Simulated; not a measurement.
**A computed series for LaB6: response to strain**

Consider LaB6 (space group Pm-3m, No. 221; a = 4.155 Å). Axes: x, y, z lie along the cube axes.

Strains are applied to the cell and any free atomic positions relax; under biaxial strain the out-of-plane vector relaxes too; under stress the whole cell relaxes.

Levels (PAW): PBE (420 eV, no spin-orbit coupling); PBEsol (420 eV, spin-orbit coupling left out).

The base cell above is that of PBE; each level relaxes its own structures.

Notes on the quantities. energy relative to the base: free energy F.

```json
[
 {"case": "biaxial strain −0.96 %, plane normal [001], relaxed out of plane", "energy relative to the base, PBE": "+3.0 meV/atom", "energy relative to the base, PBEsol": "+3.0 meV/atom"},
 {"case": "biaxial strain +2.81 %, plane normal [001], relaxed out of plane", "energy relative to the base, PBE": "+23 meV/atom", "energy relative to the base, PBEsol": "+24 meV/atom"},
 {"case": "biaxial strain −1.86 %, plane normal [111], relaxed out of plane", "energy relative to the base, PBE": "+7.2 meV/atom", "energy relative to the base, PBEsol": "+7.3 meV/atom"},
 {"case": "isotropic strain −2.57 %", "energy relative to the base, PBE": "+35 meV/atom", "energy relative to the base, PBEsol": "+36 meV/atom"},
 {"case": "uniaxial strain ε_yy = −5.23 %", "energy relative to the base, PBE": "+45 meV/atom", "energy relative to the base, PBEsol": "+46 meV/atom"},
 {"case": "tensor shear ε_xy = −0.95 %", "energy relative to the base, PBE": "+1.0 meV/atom", "energy relative to the base, PBEsol": "+1.1 meV/atom"},
 {"case": "uniaxial stress, 3 GPa compression along x", "energy relative to the base, PBE": "+0.6 meV/atom", "energy relative to the base, PBEsol": "+0.6 meV/atom"},
 {"case": "uniaxial stress, 8 GPa tension along z", "energy relative to the base, PBE": "+4.6 meV/atom", "energy relative to the base, PBEsol": "+4.3 meV/atom"}
]
```

The two levels differ by at most about 0.7 meV/atom. They put the cases in the same order.

Without a gap, meshes like the base's 11×11×11 leave anisotropic stresses uncertain by several tenths of a GPa, and small strain energies with them. Stability under load was not tested beyond the relaxation. All final runs are without spin polarisation. An odd electron count without spin: LaB6.
